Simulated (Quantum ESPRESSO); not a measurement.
# Several settings converged on C (P6_3/mmc, 4 atoms in the cell)

```
C
1.0
    1.23369    -2.13681     0.00000
    1.23369     2.13681     0.00000
    0.00000     0.00000     6.73013
C
4
Direct
  0.00000   0.00000   0.25000
  0.00000   0.00000   0.75000
  0.33333   0.66667   0.25000
  0.66667   0.33333   0.75000
```

Base method: PBEsol, GBRV 1.5 ultrasoft (PBESOL) pseudopotentials (plane waves; Quantum ESPRESSO).

Base settings: ecutwfc = 40 Ry; ecutrho = 200 Ry; occupations = smearing; smearing = gaussian; degauss = 0.0073499 Ry; potentials = {C: c_pbesol_v1.2.uspp.F.UPF}; K_POINTS = automatic 15 15 5 0 0 0; conv_thr = 1e-10 Ry; mixing_beta = 0.4.

The count of work is k-points × plane waves × bands × iterations; it is no time. Core times come from one kind of shared machine, to one figure; runs under 30 s give none.

**Zone-centre phonons against the cutoff**

In this ladder: ph.x.tr2_ph = 1e-14; ph.x.fildyn = dyn.G; dynmat.x.fildyn = dyn.G; dynmat.x.asr = crystal. Moved along: ecutrho.

The mesh stays at the base's, so the ladder's end is converged at best in this setting alone.

Frequencies are those of the unrelaxed cell, without the LO-TO term of polar crystals.

Only quantities that move along the ladder and can be compared are tabulated.

```tsv
ecutwfc	highest zone-centre frequency (cm⁻¹)	lowest optical frequency (cm⁻¹)
20 Ry	1553.8	39.8
24 Ry	1553.0	34.8
28 Ry	1550.6	35.6
34 Ry	1550.5	36.7
40 Ry	1551.4	29.8
48 Ry	1552.1	30.4
60 Ry	1552.0	31.4
```

State of the lowest optical frequency at the end of the ladder: still drifting one way, by 1.7 cm⁻¹ over the last two steps, so the last step is no safe reference.

Coarsest ecutwfc that holds the highest zone-centre frequency within 1 cm⁻¹ of the last step, with all finer ones: 40 Ry; the step before is off by 1.5 cm⁻¹.

**Zone-centre phonons against the SCF threshold**

In this ladder: ph.x.tr2_ph = 1e-14; ph.x.fildyn = dyn.G; dynmat.x.fildyn = dyn.G; dynmat.x.asr = crystal.

The mesh stays at the base's, so the ladder's end is converged at best in this setting alone.

Frequencies are those of the unrelaxed cell, without the LO-TO term of polar crystals.

Only quantities that move along the ladder and can be compared are tabulated.

```tsv
conv_thr	highest zone-centre frequency (cm⁻¹)	lowest optical frequency (cm⁻¹)	core time / last (rough)
7.3e-05 Ry	1549.5	63.3	0.3
7.3e-07 Ry	1551.4	27.4	0.6
7.3e-09 Ry	1551.4	27.4	0.7
7.3e-11 Ry	1551.4	29.8	0.7
7.3e-13 Ry	1551.4	29.6	1
```

Coarsest conv_thr that holds the lowest optical frequency within 10 cm⁻¹ of the last step, with all finer ones: 7.3e-07 Ry; the step before is off by 34 cm⁻¹.

Coarsest conv_thr that holds the highest zone-centre frequency within 1 cm⁻¹ of the last step, with all finer ones: 7.3e-07 Ry; the step before is off by 1.9 cm⁻¹.

**The size of a vacancy's supercell**

On C (P6_3/mmc, 8 atoms in the cell), and larger cells.

Steps: 2 x 1 x 1 supercell, one C atom taken out, nothing relaxed; 2 x 2 x 1 supercell, one C atom taken out, nothing relaxed; and so on, with the mesh thinned in proportion. All runs are without spin polarisation, though a vacancy in graphite leaves dangling bonds and carries a moment, so a spin-polarised run would give a lower energy. Even in the largest cell the vacancies stand only two lattice constants apart along one in-plane direction, so the last step is no isolated vacancy.

Only quantities that move along the ladder and can be compared are tabulated.

| atoms | unrelaxed vacancy energy (eV) | count of work / last | core time / last (rough) |
|---|---|---|---|
| 8 | 7.126 | 0.79 | 0.5 |
| 16 | 7.520 | 0.43 | 0.2 |
| 32 | 7.510 | 1.0 | 1 |

Smallest size that holds the unrelaxed vacancy energy within 0.05 eV of the last step, with all finer ones: 16, at 0.43 of the last step's count of work and about 0.2 of the last step's time; the step before is off by 0.38 eV.

On the base run: the starting cell has typed, rounded lattice constants, without a prior relaxation at this level. Its lattice was rescaled by up to half a per cent.
